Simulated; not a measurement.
# GaBi (model structure, started from the alpha GeTe type, which relaxed to rocksalt at each level): properties by level of theory

```csv
level (code),equilibrium volume per atom (Å³/atom),formation enthalpy (eV/atom)
PBE,?,0.111
PBEsol,?,0.099
PBE-D3(BJ),?,0.092
```

Some entries are withheld; supply them.


- PBE, equilibrium volume per atom (Å³/atom): 27.01
- PBEsol, equilibrium volume per atom (Å³/atom): 25.52
- PBE-D3(BJ), equilibrium volume per atom (Å³/atom): 25.79

The program's density-functional and Hartree–Fock values are scalar-relativistic unless marked +SOC, with PAW data made under PBE.

Computed values are for the static lattice.

A model structure was made by putting elements into a prototype or built by hand; it is no filed structure, need not be a known phase, and can be a saddle point held by its symmetry.
